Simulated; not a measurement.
Consider the energy change on adding Au to slab B from Au (fcc). Reaction: cell B + Au (fcc) → cell A. A negative value means that the right-hand side lies lower.

Cell A: a layer of MoS2 (R3m), 75 atoms, hexagonal cell of 15.77 Å (215.3 Å²), symmetry P1 within 0.02 Å, 3.6 Å thick under 16 Å of vacuum, in-plane vectors held at the crystal's; planes from bottom to top: S25 | Mo25 | AuS24, its two faces unlike (dipole correction applied); added, foreign or displaced atoms, above the top plane: Au bound to 3 Mo at 2.72–2.77 Å; the host is a cell whose start was taken from, or built on, an entry of a structure database, and that this text hasn't matched to a measured one; against B it holds Au more, on a cell with 25 atoms a plane; spin state with PBE: parallel moments, net moment 1.0 μB a cell, k-point mesh 2×2×1.
```
CELL_PARAMETERS angstrom
     15.76564     0.00000     0.00000
     -7.88282    13.65344     0.00000
      0.00000     0.00000    19.32013
ATOMIC_POSITIONS crystal
  Mo 0.13313 0.06693 0.48668
  S  0.06587 0.13280 0.40528
  S  0.06649 0.13355 0.56785
  Mo 0.13248 0.26612 0.48616
  S  0.06563 0.33311 0.40537
  S  0.06639 0.33328 0.56759
  Mo 0.13267 0.46659 0.48632
  S  0.06589 0.53332 0.40557
  S  0.06677 0.53332 0.56806
  Mo 0.13318 0.66653 0.48686
  S  0.06682 0.73351 0.40573
  S  0.06671 0.73339 0.56806
  Mo 0.13331 0.86679 0.48694
  S  0.06689 0.93355 0.40562
  S  0.06663 0.93368 0.56791
  Mo 0.33325 0.06694 0.48736
  S  0.26699 0.13367 0.40586
  S  0.26655 0.13424 0.56779
  Mo 0.33302 0.26790 0.48650
  S  0.26472 0.33166 0.40371
  S  0.26635 0.33409 0.56739
  Mo 0.32881 0.46366 0.48385
  S  0.26509 0.53322 0.40404
  S  0.26713 0.53213 0.56710
  Mo 0.33348 0.66559 0.48651
  S  0.26695 0.73342 0.40601
  S  0.26684 0.73256 0.56781
  Mo 0.33335 0.86666 0.48733
  S  0.26702 0.93361 0.40613
  S  0.26638 0.93328 0.56838
  Mo 0.53316 0.06682 0.48774
  S  0.46695 0.13403 0.40659
  S  0.46622 0.13360 0.56883
  Mo 0.53310 0.26733 0.48780
  S  0.46768 0.33500 0.40592
  S  0.46594 0.33560 0.56788
  Mo 0.53515 0.46866 0.48685
  S  0.46626 0.53343 0.40728
  Au 0.46491 0.53340 0.59031
  Mo 0.53680 0.66846 0.48583
  S  0.46756 0.73356 0.40544
  S  0.46704 0.73121 0.56736
  Mo 0.53334 0.86653 0.48735
  S  0.46689 0.93358 0.40640
  S  0.46637 0.93292 0.56871
  Mo 0.73315 0.06681 0.48732
  S  0.66621 0.13354 0.40645
  S  0.66661 0.13345 0.56871
  Mo 0.73303 0.26692 0.48757
  S  0.66608 0.33355 0.40658
  S  0.66667 0.33386 0.56876
  Mo 0.73330 0.46730 0.48744
  S  0.66603 0.53270 0.40523
  S  0.66696 0.53519 0.56849
  Mo 0.73272 0.66682 0.48640
  S  0.66713 0.73453 0.40447
  S  0.66740 0.73310 0.56833
  Mo 0.73372 0.86686 0.48692
  S  0.66634 0.93350 0.40616
  S  0.66688 0.93339 0.56834
  Mo 0.93311 0.06674 0.48678
  S  0.86600 0.13329 0.40581
  S  0.86673 0.13350 0.56818
  Mo 0.93280 0.26664 0.48690
  S  0.86591 0.33337 0.40605
  S  0.86676 0.33360 0.56837
  Mo 0.93309 0.46683 0.48709
  S  0.86623 0.53329 0.40594
  S  0.86695 0.53394 0.56832
  Mo 0.93340 0.66688 0.48688
  S  0.86676 0.73350 0.40558
  S  0.86651 0.73358 0.56761
  Mo 0.93341 0.86699 0.48670
  S  0.86668 0.93363 0.40554
  S  0.86696 0.93362 0.56801
```

Cell B: a layer of MoS2 (R3m), 74 atoms, hexagonal cell of 15.77 Å (215.3 Å²), symmetry P3m1 within 0.02 Å, 3.3 Å thick under 16 Å of vacuum, in-plane vectors held at the crystal's; planes from bottom to top: S25 | Mo25 | S24; S missing from the crystal's sites; the host is a cell whose start was taken from, or built on, an entry of a structure database, and that this text hasn't matched to a measured one; spin state with PBE: run without spin, k-point mesh 2×2×1.
```xyz
74
Lattice="15.7656 0.0000 0.0000 -7.8828 13.6534 0.0000 0.0000 0.0000 18.8075" Properties=species:S:1:pos:R:3 pbc="T T T"
Mo     1.5762     0.9183     9.4150
S     -0.0089     1.8242     7.8568
S      0.0131     1.8358    10.9907
Mo     0.0089     3.6559     9.4142
S     -1.5838     4.5470     7.8605
S     -1.5569     4.5625    10.9947
Mo    -1.5591     6.3719     9.4142
S     -3.1543     7.2722     7.8568
S     -3.1332     7.2855    10.9907
Mo    -3.1463     9.0980     9.4150
S     -4.7297    10.0090     7.8510
S     -4.7297    10.0091    10.9805
Mo    -4.7297    11.8330     9.4152
S     -6.3093    12.7450     7.8510
S     -6.3092    12.7449    10.9805
Mo     4.7300     0.9183     9.4150
S      3.1531     1.8192     7.8380
S      3.1531     1.8588    10.9624
Mo     3.1531     3.6760     9.3701
S      1.5580     4.5652     7.7998
S      1.6263     4.6317    10.9372
Mo     1.6266     6.4005     9.3243
S      0.0028     7.2587     7.7998
S      0.0946     7.2846    10.9372
Mo     0.0304     9.0848     9.3701
S     -1.5776    10.0131     7.8380
S     -1.5434     9.9934    10.9624
Mo    -1.5694    11.8292     9.4150
S     -3.1500    12.7450     7.8510
S     -3.1502    12.7449    10.9805
Mo     7.8821     0.9098     9.4350
S      6.3151     1.8242     7.8568
S      6.2931     1.8358    10.9907
Mo     6.2973     3.6559     9.4142
S      4.7483     4.5652     7.7998
S      4.6800     4.6317    10.9372
Mo     4.6797     6.4005     9.3243
S      3.1531     7.2818     7.7383
Mo     3.1531     9.0445     9.3243
S      1.5980    10.0216     7.7998
S      1.6215     9.9292    10.9372
Mo     1.5850    11.8178     9.4142
S      0.0077    12.7490     7.8568
S      0.0068    12.7242    10.9907
Mo    11.0359     0.9067     9.4431
S      9.4625     1.8222     7.8763
S      9.4548     1.8178    11.0104
Mo     9.4563     3.6427     9.4431
S      7.8900     4.5470     7.8605
S      7.8631     4.5625    10.9947
Mo     7.8654     6.3719     9.4142
S      6.3034     7.2587     7.7998
S      6.2116     7.2846    10.9372
Mo     6.2759     9.0848     9.3701
S      4.7083    10.0216     7.7998
S      4.6848     9.9292    10.9372
Mo     4.7212    11.8178     9.4142
S      3.1531    12.7515     7.8605
S      3.1531    12.7205    10.9947
Mo    14.1898     0.9098     9.4350
S     12.6094     1.8222     7.8763
S     12.6171     1.8178    11.0104
Mo    12.6156     3.6427     9.4431
S     11.0359     4.5476     7.8763
S     11.0359     4.5564    11.0104
Mo    11.0359     6.3724     9.4350
S      9.4606     7.2722     7.8568
S      9.4395     7.2855    10.9907
Mo     9.4526     9.0980     9.4150
S      7.8839    10.0131     7.8380
S      7.8496     9.9934    10.9624
Mo     7.8757    11.8292     9.4150
S      6.2985    12.7490     7.8568
S      6.2995    12.7242    10.9907
```

Reference: Au (fcc, Fm-3m), 1 atom in the cell, k-point mesh 24×24×24 on the run's own vectors. Conventional cell: a = b = c = 4.1026 Å, α = β = γ = 90.00°.

Plane-wave PAW calculations with the program, its default PAW set, cutoff 420 eV, 500 eV for r2SCAN. The structures are at rest with PBE+D3(BJ), within the held lattices; other levels are single points on them. HSE06 runs on coarser k-point meshes, mended by the PBE difference between the two meshes. Some cells are metallic or hold partly filled levels, where a hybrid on a coarse mesh is less sure. Neutral cells; Fermi-Dirac smearing of at most 0.10 eV in the solids, energies taken to zero width. The lattices are those relaxed with PBE+D3(BJ), so at other levels the solids can be strained, which adds to the spread. Larger cells are relaxed from a start prepared with the learned potential CHGNet, on a coarser mesh till forces fall under 0.03 eV/Å, which some starts already meet. A dispersion term (D3(BJ), or D4 for r2SCAN) was computed beside these levels and is taken off wherever the name lacks it. Nuclei at rest; no vibrational terms. Cells are local rest points, mostly with their start's symmetry. The runs are scalar-relativistic, without spin-orbit coupling. The d electrons get no Hubbard U. No search over spin orders was made beyond those shown. Values are for these cell sizes. Cell B has symmetry P3m1 within 0.02 Å and got no random move, so less symmetric positions, which may lie lower, weren't tried.

Predict the value from r2SCAN+D4.

0.64 eV, for cell B + Au (fcc) → cell A.

How does the value move with the functional?


```csv
Method,value (eV),less r2SCAN+D4
PBE,0.64,0.00
PBE+D3(BJ),0.62,-0.02
r2SCAN,0.63,-0.01
HSE06,0.43,-0.21
```

The levels shown span 0.21 eV, from HSE06 (0.43) to PBE (0.64).
